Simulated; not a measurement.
**Na2S, response to strain**

Start from Na2S in the anti-fluorite structure (space group Fm-3m, No. 225).

```xyz
3
Lattice="0.0000 3.2507 3.2507 3.2507 0.0000 3.2507 3.2507 3.2507 0.0000" Properties=species:S:1:pos:R:3 pbc="T T T"
Na     1.6253     1.6253     1.6253
Na     4.8760     4.8760     4.8760
S      0.0000     0.0000     0.0000
```

Cartesian axes are those of the cell as printed.

Strains are applied to the cell and any free atomic positions relax; under biaxial strain the out-of-plane vector relaxes too.

The values are results of PBEsol, PAW, 420 eV (no spin-orbit coupling), not measurements.

Notes on the quantities. energy relative to the base: free energy F.

| biaxial strain, plane normal [001], relaxed out of plane (%) | energy relative to the base (meV/atom) |
|---|---|
| -3 | 8.4 |
| -2.5 | 5.8 |
| -2 | 3.7 |
| -1.5 | 2.1 |
| -1 | ? |
| -0.5 | 0.2 |
| 0 | 0.0 |

Task: Fit ΔE = Aε² + Bε³ (ε in %) to the rows shown and predict the withheld row.

Result: Least squares on the printed values gives A = 0.914 and B = -0.0062 meV/atom (largest residual 0.0 meV/atom); this predicts 0.9 meV/atom, and the run gives 0.9 meV/atom, in agreement.

Whether these cells are dynamically stable was not tested.
